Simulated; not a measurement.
**O on the 1x1 (111) surface of fcc Pt, one in a 2x2 cell, started at the site 'hollow Pt-Pt-Pt over Pt at depth 4.6 Å'**

Method: PBE (plane waves to 420 eV, PAW).

Slab: 17 atoms, 6.9 Å thick at the start under the adsorbate (thin: gaps and levels are the slab's own); k 6x6x1, smearing 0.1 eV, dipole-corrected; 8 atoms held, the rest relaxed; held to the start's symmetry, so lower structures may exist; no spin, no spin-orbit, no U, no dispersion correction. At the end it is bonded to 3 Pt. In PBE it is, or lies within 0.03 eV of, the lowest of the starts that converged.

```json
{
  "adsorption energy against ½ O2(g)": "-25.5 kcal/mol",
  "work_function_of_the_top_face": "5.78 eV",
  "change_of_the_work_function": "0.097 eV",
  "change_of_the_step_from_the_bottom_to_the_top_vacuum_level_against_the_clean_slab": "0.10 eV",
  "energy_released_by_relaxation": "0.22 eV",
  "height of the binding atom over the mean of the host atoms within 0.3 Å of the top one": "1.183 Å",
  "nearest_host_atoms_of_the_binding_atom": "Pt at 2.03 Å, Pt at 2.03 Å, Pt at 2.03 Å",
  "largest_move_of_a_host_atom": "0.11 Å",
  "cost": "roughly 5 core-minutes"
}
```

A negative adsorption energy means that the adsorbate is more stable on the surface than in its reference.
